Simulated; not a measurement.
Cl on several surfaces, from the starting site that binds strongest in PBE, against ½ Cl2(g): adsorption energy (eV) by functional, in the program (plane waves, PAW). The sites named are where Cl was placed before relaxation: from a bridge it can slide to a neighbouring site, and on TiC it ended on top of a surface atom. All structures are PBE's; the other columns are single points with references at the same level. No spin-orbit coupling, Hubbard U or dispersion.

Host crystals: rock-salt TiC, a metal or without a clear band gap; hexagonal WC, a metal or without a clear band gap (PBE).

```json
[
 {"system": "hcp Co, ferromagnetic (0001), hollow Co-Co-Co over Co at depth 2.0 Å, 22 Å² an adsorbate", "PBE": "-2.15", "RPBE": "-1.89", "r2SCAN": "–"},
 {"system": "bcc W (110), hollow W-W-W, 29 Å² an adsorbate", "PBE": "-2.62", "RPBE": "-2.37", "r2SCAN": "-2.92"},
 {"system": "fcc Cu (100), hollow Cu-Cu-Cu-Cu over Cu at depth 1.8 Å, 26 Å² an adsorbate", "PBE": "-1.96", "RPBE": "-1.73", "r2SCAN": "-2.38"},
 {"system": "fcc Au (111), hollow Au-Au-Au over Au at depth 4.8 Å, 30 Å² an adsorbate", "PBE": "-0.89", "RPBE": "-0.67", "r2SCAN": "-1.18"},
 {"system": "fcc Cu (111), hollow Cu-Cu-Cu over Cu at depth 4.1 Å, 23 Å² an adsorbate", "PBE": "-1.74", "RPBE": "___", "r2SCAN": "-2.14"},
 {"system": "hexagonal WC (0001) (cut with W on top), bridge W-W, 30 Å² an adsorbate", "PBE": "-2.83", "RPBE": "-2.53", "r2SCAN": "-3.20"},
 {"system": "fcc Pt (111), bridge Pt-Pt, 27 Å² an adsorbate", "PBE": "-1.08", "RPBE": "-0.83", "r2SCAN": "___"},
 {"system": "rock-salt TiC (100) (cut with C + Ti on top), bridge C-Ti, 38 Å² an adsorbate", "PBE": "-0.90", "RPBE": "___", "r2SCAN": "-1.14"},
 {"system": "fcc Pd (111), bridge Pd-Pd, 27 Å² an adsorbate", "PBE": "-1.65", "RPBE": "-1.37", "r2SCAN": "-2.05"},
 {"system": "hcp Ru (0001), hollow Ru-Ru-Ru, 26 Å² an adsorbate", "PBE": "-2.32", "RPBE": "___", "r2SCAN": "-2.66"},
 {"system": "hcp Ti (0001), hollow Ti-Ti-Ti, 30 Å² an adsorbate", "PBE": "-3.57", "RPBE": "-3.35", "r2SCAN": "-4.04"},
 {"system": "fcc Ni, ferromagnetic (111), bridge Ni-Ni, 21 Å² an adsorbate", "PBE": "-2.04", "RPBE": "___", "r2SCAN": "–"}
]
```

Problem. Some entries are withheld; supply them.

Solution. 
- fcc Cu (111), hollow Cu-Cu-Cu over Cu at depth 4.1 Å, 23 Å² an adsorbate, RPBE: -1.52
- fcc Pt (111), bridge Pt-Pt, 27 Å² an adsorbate, r2SCAN: -1.38
- rock-salt TiC (100) (cut with C + Ti on top), bridge C-Ti, 38 Å² an adsorbate, RPBE: -0.81
- hcp Ru (0001), hollow Ru-Ru-Ru, 26 Å² an adsorbate, RPBE: -2.06
- fcc Ni, ferromagnetic (111), bridge Ni-Ni, 21 Å² an adsorbate, RPBE: -1.77

The rows are a random draw from the class, without slabs that broke up and higher cuts of a face. Mean shift from PBE over these rows: RPBE 0.24 eV (from 0.09 to 0.30, 12 rows); r2SCAN -0.35 eV (from -0.46 to -0.24, 10 rows).

The program is a code for electronic structure.
